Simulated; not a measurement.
**Rh-slab (√7×√7) on MoTe2 (2×2), started at parallel, shifted by (2/3,1/3) (MoTe2 trigonal-prismatic (1H); layers strained to one cell); the local minimum reached from a spacing of 2.9 Å, and another start can end elsewhere**

All values below come from PBE+D3(BJ) (plane waves to 420 eV, PAW). Scalar-relativistic, without spin–orbit coupling; the runs are not spin-polarised; with elements this heavy it can move edges by tenths of an eV. Its k-point mesh 6×6×1, Fermi–Dirac width 0.05 eV. A dipole correction is on.

- gap between facing atomic planes: 2.31 Å
- step of the vacuum level across the stack (top less bottom): +0.94 eV
- in-plane strain of Rh-slab against the same thin slab relaxed alone: -0.4 %
- interaction energy of the frozen layers: -131.1 meV/Å²
- interaction energy without the D3 term at this geometry: -52.4 meV/Å²
- work functions of the lower and upper faces: 4.24 and 5.18 eV
- estimate of the barrier from a rigid shift of the sheet's edges: withheld, since binding this strong or this close can mix the sheet's bands with the metal's
- work function of the free Rh-slab face: 5.21 eV
- electron barrier by the Schottky–Mott rule, from the layers frozen as in the stack: 1.53 eV (more than the frozen sheet's gap of 1.15 eV, so the rule puts the metal's Fermi level below the sheet's valence-band edge, and this is not a barrier to expect in the real contact)

```xyz
40
Lattice="7.0072 0.0000 0.0000 -3.5036 6.0684 0.0000 0.0000 0.0000 31.0840" Properties=species:S:1:pos:R:3 pbc="T T T"
Te     1.7538     1.0084     9.3188
Te     0.0000     4.0456     9.2889
Te     5.2570     1.0146     9.3188
Te     3.5000     4.0454     9.3188
Mo     0.0020     2.0475    11.1221
Mo    -1.7315     5.0429    11.1221
Mo     3.5036     2.0228    11.1432
Mo     1.7294     5.0465    11.1221
Te     1.7379     1.0029    12.9158
Te     0.0000     4.0456    13.0408
Te     5.2697     1.0036    12.9158
Te     3.5032     4.0619    12.9158
Rh     1.5005     0.3036    15.3768
Rh     1.0026     2.8898    15.3516
Rh     0.4997     5.4918    15.3516
Rh     3.5036     2.0228    15.4067
Rh     3.0163     4.6172    15.3768
Rh     5.9941     1.1476    15.3768
Rh    -1.5023     3.7553    15.3516
Rh     1.9997     1.7499    17.5844
Rh     1.5043     4.3360    17.5815
Rh     4.4919     0.8569    17.5844
Rh     4.0192     3.4616    17.5844
Rh     0.0000     0.0000    17.5703
Rh    -0.5007     2.5976    17.5815
Rh    -1.0037     5.2032    17.5815
Rh     3.0031     0.5779    19.7664
Rh     2.5026     3.1787    19.7664
Rh     2.0021     5.7795    19.7566
Rh     5.0052     2.3118    19.7664
Rh    -2.5026     4.9125    19.7566
Rh     0.5005     1.4449    19.7566
Rh     0.0000     4.0456    19.7730
Rh     1.5015     0.2890    21.9441
Rh     1.0010     2.8897    21.9510
Rh     0.5005     5.4905    21.9510
Rh     3.5036     2.0228    21.9518
Rh     3.0031     4.6236    21.9441
Rh     6.0062     1.1559    21.9441
Rh    -1.5015     3.7566    21.9510
```
